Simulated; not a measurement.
System: AlB2-type AlB2. Method: PBEsol (PAW).

Output (set-up and result lines):

```
Crystal: 3 atoms, lattice volume = 25.408 Å³
Basis set: ecut = 520 eV, 697 PW (Γ), exchange–correlation on 48×48×50 points (8 copies of the dense FFT grid, shifted against one another)
Bands: 9, of which v1, the nominal top of the filled ones, is band 5 counted from 1 (4 counted from 0)
Symmetry: 24 space group operations
Space group: P6/mmm (ITA 191), of the structure as read, at distance tolerance 2.9e-5 Å
k-points: 610 of 10368
Functional: x = pbesol(κ = 0.804, μ = 0.12345679012345678), c = pbesol(β = 0.046)
SCF iter   1: F=—  HF=-830.096119 eV  |F-HF|=—  |Δ(HF+E_count)|=         —  Δρ=2.18e-3  dr2=1.11e-3
SCF iter   2: F=—  HF=-830.096111 eV  |F-HF|=—  |Δ(HF+E_count)|=   7.88e-6  Δρ=1.30e-3  dr2=4.50e-4
  ...
SCF iter   5: F=—  HF=-830.096000 eV  |F-HF|=—  |Δ(HF+E_count)|=   3.90e-9  Δρ=4.07e-6  dr2=6.94e-9
SCF iter   6: F=-830.096000 eV  HF=-830.096000 eV  |F-HF|=4.98e-11  |Δ(HF+E_count)|=   2.44e-9  Δρ=4.94e-7  dr2=7.85e-11
SCF 1 converged in 6 iterations: F = -830.096000 eV  dr2 = 7.85e-11
SCF converged after 6 iterations
Free energy (F): -830.096000 eV
Internal energy: -830.092963 eV  (E = F + TS)
E sigma→0 (E₀):  -830.094482 eV
Fermi energy:    11.845061 eV
--- Forces (eV/Å), atoms counted from 1 ---
  atom   1  Al     0.00000000    -0.00000000     0.00000000
  atom   2  B      0.00000000     0.00000000     0.00000000
  atom   3  B     -0.00000000    -0.00000000     0.00000000
--- Stress (GPa, compression-positive) ---
        0.000973       0.000000       0.000000
        0.000000       0.000973       0.000000
        0.000000       0.000000      -0.005986
  P = ⅓ Tr σ = -0.0013 GPa (-0.013 kbar)
```

Problem. Write an input file that could have produced this run (the log leaves some choices open).

Solution. Several could match; the one computed here: 
Input:
```yaml
crystal:
  lattice:
    - [1.4986289299, -2.5957014483, 0.0]
    - [1.4986289299, 2.5957014483, 0.0]
    - [0.0, 0.0, 3.2658660202]
  atoms:
    - { symbol: Al, position: [0.0, 0.0, 0.0] }
    - { symbol: B, position: [0.3333333333, 0.6666666667, 0.5] }
    - { symbol: B, position: [0.6666666667, 0.3333333333, 0.5] }
basis:
  ecutwfc: 520
  ecutrho_ratio: 4
  xc_grid: 2
kpoints:
  mp_grid: { grid: [24, 24, 18] }
hamiltonian:
  xc: pbesol
  dispersion: none
  pseudopotentials: { kind: paw }
scf:
  occupations: { method: fermi_dirac, width: 0.05 }
  convergence: { dr2_threshold: 0.0000000003 }
output:
  forces: true
  stress: true
  eigenvalues: true
```

The PAW data were made under PBE.
